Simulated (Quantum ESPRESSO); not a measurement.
Output of a Quantum ESPRESSO run (abridged):

```
     file Mg.pbe-n-kjpaw_psl.0.3.0.UPF: wavefunction(s)  3S renormalized
     file Al.pbe-n-kjpaw_psl.1.0.0.UPF: wavefunction(s)  3S 3P renormalized

     Message from routine setup:
     using ibrav=0 with symmetry is DISCOURAGED, use correct ibrav instead
     G-vector sticks info
     --------------------
     sticks:   dense  smooth     PW     G-vecs:    dense   smooth      PW
     Sum        6779    3389    941               362931   128327   18877

     bravais-lattice index     =            0
     lattice parameter (alat)  =      16.7511  a.u.
     unit-cell volume          =    3753.7969 (a.u.)^3
     number of atoms/cell      =           29
     number of atomic types    =            3
     number of electrons       =        82.00
     number of Kohn-Sham states=           49
     kinetic-energy cutoff     =      40.0000  Ry
     charge density cutoff     =     320.0000  Ry
     scf convergence threshold =      1.0E-10
     mixing beta               =       0.7000
     number of iterations used =            8  plain     mixing
     Exchange-correlation= PBESOL
                           (   1   4  10   8   0   0   0)

     crystal axes: (cart. coord. in units of alat)
               a(1) = (   0.811113   0.468296   0.350421 )
               a(2) = (  -0.811113   0.468296   0.350421 )
               a(3) = (   0.000000  -0.936592   0.350421 )

     reciprocal axes: (cart. coord. in units 2 pi/alat)
               b(1) = (  0.616437  0.355900  0.951237 )
               b(2) = ( -0.616437  0.355900  0.951237 )
               b(3) = (  0.000000 -0.711800  0.951237 )

     ./Mg.pbe-n-kjpaw_psl.0.3.0.UPF
     Pseudo is Projector augmented-wave + core cor, Zval =  2.0
     Shape of augmentation charge: PSQ
     Using radial grid of 1129 points,  4 beta functions with:
     Q(r) pseudized with 0 coefficients

     ./Al.pbe-n-kjpaw_psl.1.0.0.UPF
     Pseudo is Projector augmented-wave + core cor, Zval =  3.0
   [... lines left out ...]
        25        Al     tau(  25) = (  0.3645100  0.0019400  0.1843200  )
        26        Al     tau(  26) = (  0.0019400  0.3645100  0.1843200  )
        27        Al     tau(  27) = (  0.3645100  0.1843200  0.0019400  )
        28        Al     tau(  28) = (  0.1843200  0.0019400  0.3645100  )
        29        W      tau(  29) = (  0.2886900  0.2886900  0.2886900  )

     number of k points=     6  Gaussian smearing, width (Ry)=  0.0147
                       cart. coord. in units 2pi/alat
        k(    1) = (   0.0000000   0.0000000   0.0000000), wk =   0.0740741
        k(    2) = (   0.0000000  -0.2372667   0.3170791), wk =   0.4444444
        k(    3) = (  -0.2054790  -0.1186334   0.6341582), wk =   0.4444444
        k(    4) = (  -0.2054790   0.3559001  -0.0000000), wk =   0.4444444
        k(    5) = (   0.0000000   0.0000000   0.9512373), wk =   0.1481481
        k(    6) = (   0.0000000   0.4745335   0.3170791), wk =   0.4444444

     Dense  grid:   362931 G-vectors     FFT dimensions: (  96,  96,  96)

     Smooth grid:   128327 G-vectors     FFT dimensions: (  72,  72,  72)

     Initial potential from superposition of free atoms

     starting charge      81.8574, renormalised to      82.0000

     negative rho (up, down):  6.399E-02 0.000E+00
     Self-consistent Calculation

     iteration #  1     ecut=    40.00 Ry     beta= 0.70
     Davidson diagonalization with overlap

---- Real-time Memory Report at c_bands before calling an iterative solver
          2288 MiB given to the printing process from OS
           355 MiB allocation reported by mallinfo(arena+hblkhd)
------------------
     ethr =  1.00E-02,  avg # of iterations =  2.0

     negative rho (up, down):  6.817E-02 0.000E+00

     total energy              =   -1143.45453525 Ry
     estimated scf accuracy    <       2.68300884 Ry

     iteration #  2     ecut=    40.00 Ry     beta= 0.70
     Davidson diagonalization with overlap

---- Real-time Memory Report at c_bands before calling an iterative solver
          2494 MiB given to the printing process from OS
           408 MiB allocation reported by mallinfo(arena+hblkhd)
------------------
     ethr =  3.27E-03,  avg # of iterations =  6.7

     negative rho (up, down):  6.659E-02 0.000E+00

     total energy              =   -1143.35743630 Ry
   [... lines left out ...]
     estimated scf accuracy    <       4.35077016 Ry

   [... 18 blocks of this kind left out ...]

     iteration # 22     ecut=    40.00 Ry     beta= 0.70
     Davidson diagonalization with overlap

---- Real-time Memory Report at c_bands before calling an iterative solver
          2558 MiB given to the printing process from OS
           441 MiB allocation reported by mallinfo(arena+hblkhd)
------------------
     ethr =  2.06E-11,  avg # of iterations =  1.0

     negative rho (up, down):  6.647E-02 0.000E+00

     total energy              =   -1145.40951951 Ry
     estimated scf accuracy    <          4.9E-09 Ry

     iteration # 23     ecut=    40.00 Ry     beta= 0.70
     Davidson diagonalization with overlap

---- Real-time Memory Report at c_bands before calling an iterative solver
          2558 MiB given to the printing process from OS
           441 MiB allocation reported by mallinfo(arena+hblkhd)
------------------
     ethr =  5.97E-12,  avg # of iterations =  5.3

     negative rho (up, down):  6.647E-02 0.000E+00
     End of self-consistent calculation

          k = 0.0000 0.0000 0.0000 ( 16103 PWs)   bands (ev):

   -67.6420 -31.9439 -31.9439 -31.8241  -3.2967  -1.6274  -1.4629  -1.4629
    -0.4649  -0.4649  -0.1782  -0.1782  -0.1160   0.1219   0.2461   0.2461
     0.3551   2.1208   2.1208   2.2902   2.4178   2.4178   2.6248   3.4892
     3.7042   3.7042   4.1184   4.1184   4.4235   4.4235   4.6863   4.7434
     4.7434   4.7717   4.9353   4.9353   4.9553   5.2383   5.3037   5.3037
     5.4023   5.5048   5.5342   5.5342   6.2029   6.2029   6.2853   6.3807
     6.3807

     occupation numbers
     1.0000   1.0000   1.0000   1.0000   1.0000   1.0000   1.0000   1.0000
     1.0000   1.0000   1.0000   1.0000   1.0000   1.0000   1.0000   1.0000
     1.0000   1.0000   1.0000   1.0000   1.0000   1.0000   1.0000   1.0000
     1.0000   1.0000   1.0000   1.0000   1.0000   1.0000   1.0000   1.0000
     1.0000   1.0000   1.0000   1.0000   1.0000   0.9999   0.9996   0.9996
     0.9959   0.9724   0.9563   0.9563   0.0013   0.0013   0.0002   0.0000
     0.0000

          k = 0.0000-0.2373 0.3171 ( 16005 PWs)   bands (ev):

   -67.6420 -31.9437 -31.9437 -31.8238  -3.0545  -2.1868  -1.6675  -1.5530
    -0.8412  -0.6350  -0.1699  -0.0473   0.2204   0.5757   0.9244   1.0492
     1.2430   1.5461   1.6147   2.0762   2.3826   2.4974   2.7713   2.9409
     3.0502   3.2528   3.5246   3.7478   3.7776   3.8870   4.1319   4.4355
     4.7073   4.8930   4.9306   5.1140   5.1195   5.2301   5.5586   5.6602
     5.8386   5.8605   6.0755   6.1171   6.4036   6.5146   6.7269   6.7565
     7.0247

     occupation numbers
     1.0000   1.0000   1.0000   1.0000   1.0000   1.0000   1.0000   1.0000
     1.0000   1.0000   1.0000   1.0000   1.0000   1.0000   1.0000   1.0000
     1.0000   1.0000   1.0000   1.0000   1.0000   1.0000   1.0000   1.0000
     1.0000   1.0000   1.0000   1.0000   1.0000   1.0000   1.0000   1.0000
     1.0000   1.0000   1.0000   1.0000   1.0000   0.9999   0.9378   0.7934
     0.3288   0.2749   0.0171   0.0079   0.0000   0.0000   0.0000   0.0000
     0.0000

   [... 4 blocks of this kind left out ...]

     the Fermi energy is     5.7759 ev

   [... lines left out ...]
!    total energy              =   -1145.40951951 Ry
   [... lines left out ...]

     negative rho (up, down):  6.647E-02 0.000E+00

     Forces acting on atoms (cartesian axes, Ry/au):

     atom    1 type  1   force =     0.00000000    0.00000000   -0.00325789
     atom    2 type  1   force =     0.00000000   -0.00039561   -0.00000127
     atom    3 type  1   force =     0.00034261    0.00019780   -0.00000127
     atom    4 type  1   force =    -0.00034261    0.00019780   -0.00000127
     atom    5 type  1   force =     0.00000000    0.00041975   -0.00062585
     atom    6 type  1   force =    -0.00036351   -0.00020987   -0.00062585
   [... 18 lines left out ...]
     atom   25 type  2   force =     0.00133517    0.00050683    0.00086856
     atom   26 type  2   force =    -0.00133517    0.00050683    0.00086856
     atom   27 type  2   force =     0.00110651    0.00090288    0.00086856
     atom   28 type  2   force =     0.00022866   -0.00140971    0.00086856
     atom   29 type  3   force =     0.00000000    0.00000000   -0.00095783

     Total force =     0.006454     Total SCF correction =     0.000009

     negative rho (up, down):  6.647E-02 0.000E+00
          total   stress  (Ry/bohr**3)                   (kbar)     P=        1.97
   0.00002267   0.00000000  -0.00000000            3.33        0.00       -0.00
   0.00000000   0.00002267   0.00000000            0.00        3.33        0.00
   0.00000000   0.00000000  -0.00000521            0.00        0.00       -0.77

   JOB DONE.
```

Question: Reconstruct the input of this run.

Answer: Other spellings and defaults could give the same log, and not every line can be read from it. The input that was run (DFT, PBEsol, plane waves, SSSP 1.1.2 efficiency (PBE) pseudopotentials):

```fortran
&control
  calculation = 'scf'
  prefix = 'scf'
  outdir = './out'
  pseudo_dir = './'
  verbosity = 'high'
  tprnfor = .true.
  tstress = .true.
/
&system
  ibrav = 0
  nat = 29
  ntyp = 3
  ecutwfc = 40
  ecutrho = 320
  occupations = 'smearing'
  smearing = 'gauss'
  degauss = 0.0147
  input_dft = 'pbesol'
/
&electrons
  conv_thr = 1.0d-10
/
ATOMIC_SPECIES
Mg    24.3050  Mg.pbe-n-kjpaw_psl.0.3.0.UPF
Al    26.9815  Al.pbe-n-kjpaw_psl.1.0.0.UPF
W    183.8400  W_pbe_v1.2.uspp.F.UPF
CELL_PARAMETERS angstrom
   7.189935080     4.151110954     3.106230000
  -7.189935080     4.151110954     3.106230000
   0.000000000    -8.302221908     3.106230000
ATOMIC_POSITIONS crystal
Mg    0.993990000    0.993990000    0.993990000
Mg    0.006720000    0.006720000    0.649170000
Mg    0.649170000    0.006720000    0.006720000
Mg    0.006720000    0.649170000    0.006720000
Mg    0.584280000    0.584280000    0.303000000
Mg    0.303000000    0.584280000    0.584280000
Mg    0.584280000    0.303000000    0.584280000
Mg    0.318425000    0.318425000    0.712220000
Mg    0.712220000    0.318425000    0.318425000
Mg    0.318425000    0.712220000    0.318425000
Mg    0.404470000    0.680750000    0.003210000
Mg    0.003210000    0.404470000    0.680750000
Mg    0.680750000    0.003210000    0.404470000
Mg    0.003210000    0.680750000    0.404470000
Mg    0.680750000    0.404470000    0.003210000
Mg    0.404470000    0.003210000    0.680750000
Al    0.648780000    0.648780000    0.838260000
Al    0.838260000    0.648780000    0.648780000
Al    0.648780000    0.838260000    0.648780000
Al    0.812610000    0.812610000    0.194550000
Al    0.194550000    0.812610000    0.812610000
Al    0.812610000    0.194550000    0.812610000
Al    0.184320000    0.364510000    0.001940000
Al    0.001940000    0.184320000    0.364510000
Al    0.364510000    0.001940000    0.184320000
Al    0.001940000    0.364510000    0.184320000
Al    0.364510000    0.184320000    0.001940000
Al    0.184320000    0.001940000    0.364510000
W     0.288690000    0.288690000    0.288690000
K_POINTS automatic
3 3 3  0 0 0
```

The starting cell comes from a database of computed structures (which also holds hypothetical and non-ambient phases and stackings), without a prior relaxation at this level. Spin polarisation is off.
